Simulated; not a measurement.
## Effect of uniaxial strain ε_yy = +0.86 % on NbN

Start from NbN in the rock salt structure (space group Fm-3m, No. 225; a = 4.412 Å; relaxed with 0.1 eV smearing). Axes: x, y, z lie along the cube axes.

Perturbation: the cell is stretched by 0.86 % along y with no lateral relaxation, atoms relaxed at fixed cell.

Level of theory: r2SCAN, no spin-orbit coupling, earlier PAW set. Γ-centred 23×23×23 mesh, Fermi–Dirac width 0.1 eV.

```tsv
quantity	base	changed	shift
volume per atom	10.74 Å³	10.83 Å³	+0.09 Å³
space group	Fm-3m (No. 225)	I4/mmm (No. 139)	–
shortest interatomic distance	2.206 Å	2.206 Å	0.000 Å
energy relative to the base (free energy F)	0 meV/atom	+1.6 meV/atom	+1.6 meV/atom
pressure (mean of the normal stresses, compression positive)	0.0 GPa	-2.7 GPa	-2.7 GPa
band gap	zero	zero	–
stress (xx, yy, zz, yz, xz, xy; compression positive)	–	(-1.2, -5.6, -1.2, 0.0, 0.0, 0.0) GPa	–
```

Stability against distortions was not tested. The final runs are not spin-polarised.
